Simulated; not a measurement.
Consider FeS2 (space group Pa-3, No. 205; a = 5.4040 Å; non-magnetic).

All numbers come from Kohn–Sham DFT with the r2SCAN functional, run with PAW and 500 eV plane waves, no SOC, earlier PAW set.

For the base:

The volume per atom is 13.15 Å³.

Modification: cell and atoms relaxed at a pressure of 1.5 GPa.

Problem. How does this affect the volume per atom?

Solution. The volume per atom falls by 0.12 Å³ to 13.03 Å³.

Load acts through the strain it causes; cell and atoms are relaxed under it. No phonon test of stability was made. Seeded moments were not kept for the base. The final runs are not spin-polarised.
